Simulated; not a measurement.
MgB2, response to strain

Base system: MgB2 (space group P6/mmm, No. 191; relaxed with 0.1 eV smearing).

```
MgB2
1.0
    3.06402     0.00000     0.00000
   -1.53201     2.65352     0.00000
    0.00000     0.00000     3.49767
Mg B
1 2
Direct
  0.00000   0.00000   0.00000
  0.66667   0.33333   0.50000
  0.33333   0.66667   0.50000
```

Cartesian axes are those of the cell as printed.

Strains are applied to the cell and any free atomic positions relax.

Calculations: PBEsol (PAW, without spin-orbit coupling).

Notes on the quantities. energy relative to the base: free energy F; pressure: mean of the normal stresses, compression positive.

```tsv
variant	energy relative to the base	pressure
base	0 meV/atom	0.0 GPa
tensor shear ε_xz = +1.14 %	+1.2 meV/atom	0.1 GPa
tensor shear ε_xz = +2.00 %	+3.6 meV/atom	0.2 GPa
tensor shear ε_xz = +1.71 %	+2.6 meV/atom	0.2 GPa
tensor shear ε_xz = +0.86 %	+0.7 meV/atom	0.0 GPa
tensor shear ε_xz = +1.43 %	+1.9 meV/atom	0.1 GPa
tensor shear ε_xz = +0.29 %	+0.1 meV/atom	0.0 GPa
tensor shear ε_xz = +0.57 %	+0.3 meV/atom	0.0 GPa
```

No phonon test of stability was made. The final runs are not spin-polarised.
